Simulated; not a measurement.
A calculation on MgSe (F-43m, No. 216, 2 atoms in the cell; start mp-13031; another space group than a measured phase of this formula) returned lattice constant a 5.937 Å, cohesive energy 3.57 eV/atom, band gap 2.52 eV.

Which level of theory produced these numbers?
A) r²SCAN+rVV10
B) PBEsol
C) r²SCAN
D) LDA

B, PBEsol

The others give: r²SCAN+rVV10 5.928 Å, 3.71 eV/atom, 3.31 eV; LDA 5.871 Å, 3.88 eV/atom, 2.55 eV; r²SCAN 5.947 Å, 3.59 eV/atom, 3.34 eV.

Unless a cell is named, each level is at its own relaxed cell (LDA 25.30, PBEsol 26.16, r²SCAN 26.28, r²SCAN+rVV10 26.04 Å³/atom).

Levels without +SOC have no spin–orbit coupling; where heavier elements are present it shifts gaps, mostly down, and can invert bands. Density-functional gaps are differences of (generalised) Kohn–Sham levels.

Caveats: the relaxation could not lower the start's symmetry, so the cell can be a saddle point above a distorted one (r²SCAN+rVV10, LDA, r²SCAN, PBEsol). The program's density-functional and Hartree–Fock values are scalar-relativistic unless marked +SOC, with PAW data made under PBE.

A start named mp-… is a Materials Project structure, which need not be a measured phase.
